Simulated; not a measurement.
System: interstitial H in wurtzite AlN with all lengths changed by -1 % (charge state +1). All values below come from PBE, PAW (plane waves to 420 eV).

Cell of 72 host sites held at the strained lattice (strain from the relaxed PBE one, atoms relaxed); a 2×2×2 k-point mesh shifted by half a step along c; Fermi-Dirac width 0.01 eV, spin-restricted; finite-size errors left in. Static, classical nuclei. The charge state is imposed; whether it is stable for some Fermi level was not computed. Sites that were not tried may lie lower. The start lies 0.038 eV above the lowest site run (PBE).

The step: a concerted move, in which H travels most. Atoms about the jump, Cartesian Å from the middle of the jump, before and after:

```json
[
 {"atom": "H1", "x0": "-0.46", "y0": "0.29", "z0": "0.20", "x1": "0.46", "y1": "-0.29", "z1": "-0.20"},
 {"atom": "N2", "x0": "0.40", "y0": "-0.21", "z0": "0.52", "x1": "0.49", "y1": "-0.26", "z1": "0.82"},
 {"atom": "Al3", "x0": "0.53", "y0": "-0.28", "z0": "-1.49", "x1": "0.50", "y1": "-0.26", "z1": "-2.14"},
 {"atom": "Al4", "x0": "0.54", "y0": "1.65", "z0": "1.23", "x1": "0.49", "y1": "1.58", "z1": "1.23"},
 {"atom": "Al5", "x0": "-1.14", "y0": "-1.26", "z0": "1.23", "x1": "-1.10", "y1": "-1.18", "z1": "1.24"},
 {"atom": "N6", "x0": "0.50", "y0": "1.53", "z0": "-1.92", "x1": "0.50", "y1": "1.56", "z1": "-1.97"},
 {"atom": "N7", "x0": "-1.05", "y0": "-1.16", "z0": "-1.92", "x1": "-1.08", "y1": "-1.17", "z1": "-1.97"},
 {"atom": "N8", "x0": "-1.04", "y0": "2.41", "z0": "0.57", "x1": "-1.04", "y1": "2.42", "z1": "0.57"},
 {"atom": "N9", "x0": "-2.59", "y0": "-0.27", "z0": "0.57", "x1": "-2.59", "y1": "-0.27", "z1": "0.58"},
 {"atom": "Al10", "x0": "-1.05", "y0": "2.43", "z0": "-1.34", "x1": "-1.05", "y1": "2.42", "z1": "-1.32"},
 {"atom": "Al11", "x0": "-2.60", "y0": "-0.27", "z0": "-1.34", "x1": "-2.60", "y1": "-0.26", "z1": "-1.32"},
 {"atom": "Al12", "x0": "2.05", "y0": "-1.16", "z0": "1.15", "x1": "2.09", "y1": "-1.18", "z1": "1.23"},
 {"atom": "Al13", "x0": "-2.60", "y0": "1.53", "z0": "1.17", "x1": "-2.61", "y1": "1.53", "z1": "1.15"}
]
```

**Question.** Give the saddle-point geometry and the barrier.

**Answer.** 
```
atom      x      y      z
----  -----  -----  -----
H1    -0.16   0.18  -0.12
N2     0.44  -0.21   0.62
Al3    0.57  -0.29  -1.80
Al4    0.53   1.62   1.22
Al5   -1.10  -1.21   1.21
N6     0.52   1.54  -1.97
N7    -1.04  -1.17  -1.97
N8    -1.02   2.42   0.54
N9    -2.58  -0.26   0.54
Al10  -1.03   2.43  -1.36
Al11  -2.58  -0.26  -1.36
Al12   2.07  -1.15   1.09
Al13  -2.58   1.53   1.13
```
It lies 0.087 eV above the start and 0.13 eV above the end. The saddle point's order was not checked. Symmetry-equivalent saddle points exist between the same ends.
